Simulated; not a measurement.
A structure of InTe on CdI2 (CdI2 octahedral (1T); the planes next to the gap being I below and Te above; InTe a predicted or substrate-bound sheet, here free; layers strained to one cell) off equilibrium:

```yaml
crystal:
  lattice:
    - [4.24647, 0.00000, 0.00000]
    - [-2.12323, 3.67755, 0.00000]
    - [0.00000, 0.00000, 30.12000]
  atoms:
    - { symbol: I, position: [0.66667, 0.33333, 0.29880] }
    - { symbol: Cd, position: [0.00000, 0.00000, 0.35591] }
    - { symbol: I, position: [0.33333, 0.66667, 0.41301] }
    - { symbol: Te, position: [0.66667, 0.33333, 0.51594] }
    - { symbol: In, position: [0.00000, 0.00000, 0.56175] }
    - { symbol: In, position: [0.00000, 0.00000, 0.65538] }
    - { symbol: Te, position: [0.66667, 0.33333, 0.70120] }
```

These are PBE (plane waves to 420 eV, PAW) values and carry that method's errors. Scalar-relativistic, without spin–orbit coupling. Its k-point mesh 9×9×1, Fermi–Dirac width 0.01 eV. A dipole correction is on.

Q: What forces act on the atoms (eV/Å, in the order given)?

A: 
| atom | Fx | Fy | Fz |
|---|---|---|---|
| I1 | 0.000 | 0.000 | -0.172 |
| Cd2 | 0.000 | 0.000 | -0.037 |
| I3 | 0.000 | 0.000 | -0.038 |
| Te4 | 0.000 | 0.000 | -0.246 |
| In5 | 0.000 | 0.000 | 0.504 |
| In6 | 0.000 | 0.000 | -0.462 |
| Te7 | 0.000 | 0.000 | 0.451 |
